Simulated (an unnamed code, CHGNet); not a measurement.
**LiNbO₃ (R-3c, No. 167, 10 atoms in the cell; start mp-552588; high-temperature phase): properties by level of theory**

```
level (code)           equilibrium lattice constant a (Å)  c axis length (Å)
---------------------  ----------------------------------  -----------------
CHGNet 0.3.0                                        5.260             13.981
LDA (unnamed code)                                        5.124             13.557
PBEsol (unnamed code)                                     5.182             13.648
r²SCAN (unnamed code)                                     5.184         (withheld)
r²SCAN-D4 (unnamed code)                                  5.172         (withheld)
r²SCAN+rVV10 (unnamed code)                               5.171             13.651
```

Task: Some entries are withheld; supply them.

Result: 
- r²SCAN (unnamed code), c axis length (Å): 13.688
- r²SCAN-D4 (unnamed code), c axis length (Å): 13.666

Caveats: the relaxation could not lower the start's symmetry, so the cell can be a saddle point above a distorted one (CHGNet 0.3.0, LDA, PBEsol, r²SCAN, r²SCAN-D4, r²SCAN+rVV10). The unnamed code's density-functional and Hartree–Fock values are scalar-relativistic unless marked +SOC, with PAW data made under PBE.

A start named mp-… is a Materials Project structure, which need not be a measured phase.
